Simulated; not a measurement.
Point defects in Li

Start from a 12-atom supercell of Li in the bcc (W type) structure (space group Im-3m, No. 229) at its relaxed geometry.

```yaml
crystal:
  lattice:
    - [-3.43479, 3.43479, 3.43479]
    - [3.43479, -3.43479, 3.43479]
    - [5.15218, 5.15218, -1.71739]
  atoms:
    - { symbol: Li, position: [0.00000, 0.00000, 0.00000] }
    - { symbol: Li, position: [0.00000, 0.50000, 0.00000] }
    - { symbol: Li, position: [0.50000, 0.00000, 0.00000] }
    - { symbol: Li, position: [0.50000, 0.50000, 0.00000] }
    - { symbol: Li, position: [0.33333, 0.33333, 0.33333] }
    - { symbol: Li, position: [0.16667, 0.16667, 0.66667] }
    - { symbol: Li, position: [0.33333, 0.83333, 0.33333] }
    - { symbol: Li, position: [0.16667, 0.66667, 0.66667] }
    - { symbol: Li, position: [0.83333, 0.33333, 0.33333] }
    - { symbol: Li, position: [0.66667, 0.16667, 0.66667] }
    - { symbol: Li, position: [0.83333, 0.83333, 0.33333] }
    - { symbol: Li, position: [0.66667, 0.66667, 0.66667] }
```

One neutral defect a cell, atoms relaxed at fixed cell.

Computed with PBE (plane waves to 420 eV, PAW, no spin-orbit coupling), earlier PAW set.

```json
[
 {"variant": "perfect supercell", "largest displacement of a host atom from its site in the perfect cell": "–", "pressure": "0.0 GPa"},
 {"variant": "Rb on a Li site, symmetric start", "largest displacement of a host atom from its site in the perfect cell": "0.28 Å", "pressure": "2.7 GPa"},
 {"variant": "Na on a Li site", "largest displacement of a host atom from its site in the perfect cell": "0.11 Å", "pressure": "0.9 GPa"},
 {"variant": "Li interstitial (started 1.81 Å from the nearest host atom), symmetric start", "largest displacement of a host atom from its site in the perfect cell": "1.13 Å", "pressure": "1.4 GPa"},
 {"variant": "H interstitial (started 1.81 Å from the nearest host atom)", "largest displacement of a host atom from its site in the perfect cell": "0.36 Å", "pressure": "-0.4 GPa"},
 {"variant": "Li interstitial (started 1.74 Å from the nearest host atom)", "largest displacement of a host atom from its site in the perfect cell": "1.02 Å", "pressure": "1.4 GPa"}
]
```

In so small a cell the defect repeats every few ångströms: this is an ordered compound, not a dilute defect. Defects with a symmetric start kept the site's symmetry and may sit on a saddle; the others started slightly shaken. All final runs are without spin polarisation.

The program is a quantum-chemistry and plane-wave code.
